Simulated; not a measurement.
Seebeck coefficient (μV/K, mean over directions) of n-type lonsdaleite (hexagonal diamond, C, P6_3/mmc) against carrier density, PBE, rigid bands. Computed gap 3.29 eV; densities at which minority carriers matter at this gap, or further valleys turn the trend, are left out. Conductivity mass 0.38 mₑ (harmonic mean over directions), N_c = 1.2e19 cm⁻³ at 300 K.

```csv
electron density,300 K,500 K,800 K
1e16 cm⁻³,-829,-896,-957
1e17 cm⁻³,-631,[?],-759
1e18 cm⁻³,-433,-499,[?]
3e18 cm⁻³,-340,-405,-466
1e19 cm⁻³,-240,-303,-363
3e19 cm⁻³,-156,-214,-271
1e20 cm⁻³,-84,-127,-177
3e20 cm⁻³,-42,-69,-104
1e21 cm⁻³,-19,-32,-51
```

### Question
Fill in the missing entries.

### Answer

- 1e17 cm⁻³, 500 K: -697
- 1e18 cm⁻³, 800 K: -560

Rigid bands with a gap fixed in temperature, one relaxation time for all states, no polarons or phonon drag, and whether or not such doping can be reached. Spin-orbit coupling is left out. Geometry: cell and atoms relaxed with PBEsol.
